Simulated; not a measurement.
Starting geometry of a relaxation of a model of amorphous Hf18O39In2, as a machine-learned potential (CHGNet) left it. It is a model cell: composition and starting density were chosen by hand, and all elements were melted together.

```
CELL_PARAMETERS angstrom
      9.15641     0.00000     0.00000
      0.00000     9.15641     0.00000
      0.00000     0.00000     9.15641
ATOMIC_POSITIONS crystal
  Hf 0.16149 0.83759 0.60996
  Hf 0.15241 0.46777 0.05319
  Hf 0.92925 0.43927 0.39764
  Hf 0.95755 0.12140 0.62391
  Hf 0.66607 0.73957 0.17758
  Hf 0.44438 0.67952 0.78659
  Hf 0.30142 0.59064 0.38605
  Hf 0.79642 0.74398 0.52928
  Hf 0.38070 0.30612 0.86790
  Hf 0.29752 0.24262 0.50618
  Hf 0.70815 0.09696 0.36377
  Hf 0.77115 0.55550 0.90763
  Hf 0.67513 0.35352 0.64767
  Hf 0.55667 0.40541 0.23046
  Hf 0.05895 0.15848 0.18187
  Hf 0.10352 0.51120 0.70593
  Hf 0.00216 0.88867 0.96915
  Hf 0.34701 0.95976 0.26242
  O  0.26876 0.81914 0.40715
  O  0.28454 0.62814 0.61155
  O  0.52077 0.90671 0.15431
  O  0.75778 0.56850 0.67998
  O  0.63672 0.20167 0.18537
  O  0.58901 0.70556 0.94399
  O  0.85394 0.74581 0.03534
  O  0.93032 0.15926 0.38462
  O  0.59737 0.79357 0.63678
  O  0.17238 0.24968 0.00705
  O  0.49872 0.63069 0.28105
  O  0.93038 0.34696 0.61839
  O  0.15365 0.41299 0.45479
  O  0.17096 0.06417 0.58542
  O  0.94283 0.90300 0.56564
  O  0.24211 0.15284 0.30368
  O  0.21558 0.31891 0.71506
  O  0.70069 0.51005 0.10839
  O  0.07189 0.76687 0.80070
  O  0.16118 0.95068 0.11239
  O  0.72757 0.12365 0.59863
  O  0.47103 0.23842 0.65077
  O  0.75133 0.32989 0.85922
  O  0.71219 0.35541 0.41960
  O  0.33930 0.87702 0.74806
  O  0.98967 0.50443 0.90271
  O  0.73021 0.88106 0.35328
  O  0.00890 0.63208 0.53820
  O  0.47965 0.06240 0.42774
  O  0.88186 0.04288 0.11095
  O  0.99056 0.37140 0.19372
  O  0.42234 0.39888 0.40780
  O  0.17400 0.60633 0.21484
  O  0.80774 0.62130 0.34665
  O  0.26852 0.55220 0.88029
  O  0.39941 0.39241 0.07836
  O  0.92977 0.05009 0.83256
  O  0.51777 0.46548 0.77807
  O  0.50615 0.12096 0.89406
  In 0.72030 0.13374 0.97522
  In 0.51882 0.00834 0.67210
```

The numbers are results of PBE, scalar-relativistic without spin-orbit coupling (plane waves to 420 eV, PAW), not measurements. Sampling: the zone centre alone; Fermi-Dirac width 0.02 eV; no spin polarisation. The cell may change its volume and shape.

Neighbours within Hf-Hf 3.34 Å, Hf-O 2.60 Å, Hf-In 3.23 Å, O-O 1.58 Å, O-In 2.50 Å, In-In 3.12 Å count as bonded. Two cations that share two anions don't count as bonded, nor two that share one unless they lie closer than Hf-Hf 3.25 Å, Hf-In 3.15 Å, In-In 3.04 Å.

Problem. What does the relaxation do?

Solution. The energy falls by 10 meV/atom in 10 steps, and the largest force component goes from 0.47 to 0.013 eV/Å. The run converged. The volume changes by +1.3 %, to 778.0 Å³ (the energy change holds a step of up to some meV/atom where a fresh plane-wave basis is taken at the new cell). Stress components of up to 0.1 GPa stay. Mean coordination at one set of cut-offs (metal atoms count anions alone where O, N, F or Cl are present): Hf 6.33 to 6.22, O 3.21 to 3.15, In 5.50 to 5.50.

Problem. How do the atoms move (Å, apart from the cell's own change and a common shift)?

Solution. 
```csv
atom,dx,dy,dz
O55,-0.19,0.00,0.04
O48,-0.13,0.06,0.11
O56,-0.07,0.02,-0.14
O26,0.10,-0.11,0.04
Hf11,0.08,-0.04,-0.12
O41,-0.15,0.03,-0.02
O51,-0.06,-0.11,0.06
O24,-0.03,-0.11,0.05
O36,0.10,-0.01,0.07
O37,-0.03,0.10,0.05
O27,0.08,0.01,0.08
O50,0.05,0.06,0.07
Hf3,0.03,0.10,-0.02
O42,0.07,-0.04,-0.06
Hf17,-0.07,0.07,0.01
O54,0.06,0.02,-0.07
O46,0.07,0.05,0.01
O38,-0.05,0.08,0.01
O34,0.06,0.05,-0.03
O23,-0.08,0.00,-0.01
O45,-0.02,-0.02,0.07
O49,-0.03,-0.06,0.03
O32,0.04,0.00,0.06
Hf13,0.00,0.01,-0.07
Hf9,0.03,-0.06,-0.01
In58,-0.02,0.06,-0.01
O40,0.02,-0.06,-0.01
O39,0.00,-0.02,-0.06
O53,-0.05,0.04,-0.01
Hf5,0.01,-0.01,0.06
Hf12,-0.05,-0.03,0.00
O19,0.02,-0.01,-0.06
O21,0.05,-0.03,0.01
O33,0.02,0.03,0.05
O43,0.03,-0.03,-0.05
Hf16,0.01,-0.05,-0.03
O29,-0.02,-0.05,-0.02
In59,0.02,-0.02,-0.05
Hf8,0.04,0.02,0.03
O30,-0.04,0.00,-0.03
O22,0.04,-0.01,-0.02
O31,0.02,0.00,0.05
O57,-0.02,-0.04,-0.02
O28,0.02,0.04,-0.02
O25,-0.04,0.02,-0.02
O44,-0.04,-0.02,-0.01
O52,0.02,0.03,0.03
O20,0.02,0.04,0.00
Hf18,0.02,0.03,-0.02
Hf15,0.02,0.00,0.03
Hf2,-0.04,-0.01,-0.02
Hf10,0.04,0.01,0.00
Hf14,-0.01,-0.03,-0.02
O47,0.01,0.00,-0.04
Hf7,-0.02,0.00,0.02
Hf6,0.02,0.00,0.00
Hf4,-0.01,0.01,0.02
Hf1,0.01,0.01,0.01
O35,0.00,0.01,0.00
```
